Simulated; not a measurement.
Cu_Al in CuAl2 (I4/mcm) (start: the Al site; 48-site cell, 4×4×4 shifted sampling), Cu-rich (Δμ(Al) = -0.044 eV, Δμ(Cu) = -0.39 eV, bounded by AlCu (P-1); only phases computed here count, gases as isolated molecules at 0 K). The numbers are results of PBE, PAW (plane waves to 420 eV), not measurements. In charge state 0 (not spin-polarised) the formation energy is 0.90 eV; the host crystal was not quite at rest in this cell, which can shift this value. The crystal has 4.47 × 10^22 Al sites per cm³.

### Question
Estimate the equilibrium concentration at 1100 K in the dilute limit, leaving out vibrational entropy and degeneracy. (Real CuAl2 melts below this temperature, so take the solid as hypothetical here.)

### Answer
kT = 0.0948 eV; c = N exp(−E_f / kT) = 4.47 × 10^22 × exp(−9.5) ≈ 3 × 10^18 cm^-3. An error of 0.2 eV in E_f moves this by a factor of 8.
